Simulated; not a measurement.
# (Hf,W)N alloys, rock salt start, 16-atom cells

Cells and atoms relaxed. Order is of the mixed sites (0 random, negative unlike neighbours favoured); cells of high symmetry are ordered arrangements. Cell (4) is ordered too, despite its 0 in the first shell: all its second neighbours on the mixed sites are unlike. Enthalpies are against end members in the rock salt type. WN need not be stable in the rock salt type, so that mixing against the stable forms can cost more. Symmetry held the end members and cell (1) cubic, whereas cell (2) was free to distort and moved far from the cubic shape. Much of its low enthalpy comes from that distortion, so (1) and (2) don't show the effect of composition alone.

Level of theory: PBE (plane waves to 420 eV, PAW). Scalar-relativistic, without spin–orbit coupling.

```csv
site fractions,space group,order in the first shell,volume (Å³/atom),mixing enthalpy (meV a site of the first mixed sublattice)
"(1) Hf 0.125, W 0.875",Fm-3m,-0.14,10.46,-33
"(2) Hf 0.250, W 0.750",Cmmm,-0.11,10.61,-140
"(3) Hf 0.500, W 0.500",Imma,-0.17,10.97,-119
"(4) Hf 0.500, W 0.500",R-3m,0.00,10.95,-131
"(5) Hf 0.500, W 0.500",P4/mmm,-0.33,10.98,-63
"(6) Hf 0.500, W 0.500",Imma,-0.17,10.97,-119
```
